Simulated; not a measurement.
## What tensor shear ε_xz = +1.43 % does to Zr

Start from Zr in the hcp (Mg type) structure (space group P6_3/mmc, No. 194; a = 3.230 Å, c = 5.179 Å; relaxed with 0.1 eV smearing). Axes: x lies along a and z along c of the hexagonal cell.

One thing is altered: tensor shear ε_xz = +1.43 % (engineering shear γ = 0.0286); the atoms relax in the strained cell.

The values are results of PBE (PAW; 420 eV plane waves; spin-orbit coupling left out), not measurements. Settings: 21×21×11 k-points, 0.1 eV Fermi–Dirac smearing.

```csv
quantity,base,changed,shift
space group,P6_3/mmc (No. 194),C2/c (No. 15),–
shortest interatomic distance,6.030 bohr,5.960 bohr,-0.0707 bohr
energy relative to the base (free energy F),0 meV/atom,+1.5 meV/atom,+1.5 meV/atom
"pressure (mean of the normal stresses, compression positive)",0.0 GPa,0.0 GPa,0.0 GPa
band gap,zero,zero,–
"stress (xx, yy, zz, yz, xz, xy; compression positive)",–,"(0.0, -0.1, 0.0, 0.0, -0.7, 0.0) GPa",–
```

No phonon test of stability was made. All final runs are without spin polarisation.
